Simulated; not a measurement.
Terminations of the (113) surface of germanium, measured from the surface '1 pair of surface atoms bonded, H on every dangling bond'. Atoms come from or go to: B: alpha boron, C: graphite, Cl: ½ Cl2(g), Ge: germanium, H: ½ H2(g), P: black phosphorus, Si: silicon. ΔE is the energy of forming the row's surface from that one (negative: more stable at these reservoirs); the vacuum level's shift is aligned on the shared bottom. No zero-point or thermal terms. These are constructed structures in small cells; real faces may alloy, dewet or reconstruct in larger ones, and not all known structures of the face are among them. Slabs of about 14 Å with all that they carry, Fermi-Dirac smearing of 0.025 eV. Bottom of the slabs: built like the top, H on every dangling bond, free. Relaxed from the named starts with such symmetry as they have, on meshes of like density; energies extrapolated to zero smearing; no spin-orbit coupling, no U. Spin-polarised runs, if any, are marked in brackets, and their order is one that fits the cell; the others ran without spin. Where a second, spin-polarised start was run, the lower counts. A dash marks a value that is undefined for that row (no clear gap, or no work function of a gapped slab) or was not read reliably on its mesh.

Method: PBE (plane waves to 420 eV, PAW).

| surface | atoms added per 1x1 | ΔE per 1x1 (eV) | slab gap (eV) | shift of the vacuum level (eV) | work function (eV) |
|---|---|---|---|---|---|
| 1 pair of surface atoms bonded, CH3 on every dangling bond | +2 C, +4 H | -1.45 | 0.75 | -0.80 | – |
| 1 pair of surface atoms bonded, Si on one of 4 atoms of the third shell, H on every dangling bond | -0.5 Ge, +0.5 Si | … | 0.78 | -0.01 | – |
| 1 pair of surface atoms bonded, Si on one of 4 atoms under the surface, no caps | -0.5 Ge, -2 H, +0.5 Si | … | 0.37 | 0.03 | – |
| 1 pair of surface atoms bonded, P on one of 4 surface atoms, no caps [spin start, no net moment] | -0.5 Ge, -2 H, +0.5 P | 0.72 | – | 0.08 | 4.27 |
| 1 pair of surface atoms bonded, Si on one of 4 atoms under the surface, H on every dangling bond | -0.5 Ge, +0.5 Si | … | 0.78 | 0.00 | – |
| 1 pair of surface atoms bonded, B on one of 4 atoms under the surface, no caps (1 Ge–Ge bonds formed) [spin start, no net moment] | +0.5 B, -0.5 Ge, -2 H | 1.49 | – | 0.06 | 4.71 |
| 1 pair of surface atoms bonded, P on one of 4 surface atoms (three bonds, no cap there), H on every dangling bond elsewhere | -0.5 Ge, -0.5 H, +0.5 P | -0.04 | 0.71 | 0.17 | – |
| 1 pair of surface atoms bonded, H on 3 of 4 dangling bonds, none on a paired Ge at depth 0.0 Å [spin, 0.9 μB a cell] | -0.5 H | 0.36 | – | 0.07 | 4.65 |
| 1 pair of surface atoms bonded, Cl on a paired Ge at depth 0.0 Å, H on the other 3 dangling bonds | +0.5 Cl, -0.5 H | … | 0.77 | 0.63 | – |
| 1 pair of surface atoms bonded, C on one of 4 atoms under the surface, Cl on every dangling bond (1 C–Ge bonds formed) | +0.5 C, +2 Cl, -0.5 Ge, -2 H | -1.52 | 0.46 | 1.66 | – |
| 1 pair of surface atoms bonded, H on both atoms of one pair (paired Ge at depth 0.0 Å) alone | -1 H | 0.58 | 0.28 | 0.10 | – |
| unpaired: 0 pairs of surface atoms bonded, H on every dangling bond (top Ge atoms level; the two H on each differ in height by 1.0 Å) | +1 H | 0.14 | 0.78 | -0.02 | – |

**Question.** Some entries are withheld; supply them.

**Answer.** 
- 1 pair of surface atoms bonded, Si on one of 4 atoms of the third shell, H on every dangling bond, ΔE per 1x1 (eV): 0.02
- 1 pair of surface atoms bonded, Si on one of 4 atoms under the surface, no caps, ΔE per 1x1 (eV): 0.87
- 1 pair of surface atoms bonded, Si on one of 4 atoms under the surface, H on every dangling bond, ΔE per 1x1 (eV): 0.05
- 1 pair of surface atoms bonded, Cl on a paired Ge at depth 0.0 Å, H on the other 3 dangling bonds, ΔE per 1x1 (eV): -0.75
